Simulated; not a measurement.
Input:

```
CELL_PARAMETERS angstrom
      0.00000     5.29659     5.29659
      5.29659     0.00000     5.29659
      5.29659     5.29659     0.00000
ATOMIC_POSITIONS crystal
  K  0.50000 0.50000 0.50000
  K  0.75000 0.75000 0.75000
  K  0.25000 0.25000 0.25000
  Mo 0.00000 0.00000 0.00000
  Cl 0.77232 0.22768 0.77232
  Cl 0.22768 0.77232 0.22768
  Cl 0.77232 0.22768 0.22768
  Cl 0.22768 0.77232 0.77232
  Cl 0.77232 0.77232 0.22768
  Cl 0.22768 0.22768 0.77232
```

Spin-polarised, with starting moments of sign K0 K0 K0 Mo+ Cl0 Cl0 Cl0 Cl0 Cl0 Cl0.

Calculations: plane-wave PAW DFT at the PBEsol level (unnamed code 420 eV), no spin-orbit coupling, earlier PAW set. k-mesh 8×8×8 (Γ-centred); smearing 0.05 eV (Fermi–Dirac).

Task: Predict the band gap, largest site moment and gap character.

Result: 
- Band gap = 1.32 eV
- Largest site moment = 1.89 μB
- Gap character = direct at X

The magnetic state is the one reached from the starting moments; the real material's order can differ, and small cells can't hold many antiferromagnetic ones. Whether these cells are dynamically stable was not tested. Where the two band edges lie in opposite spin channels, the gap is a spin-flip gap. The cell was made from K3MoF6 by this change: F → Cl; the result is a model cell, its experimental status unchecked.
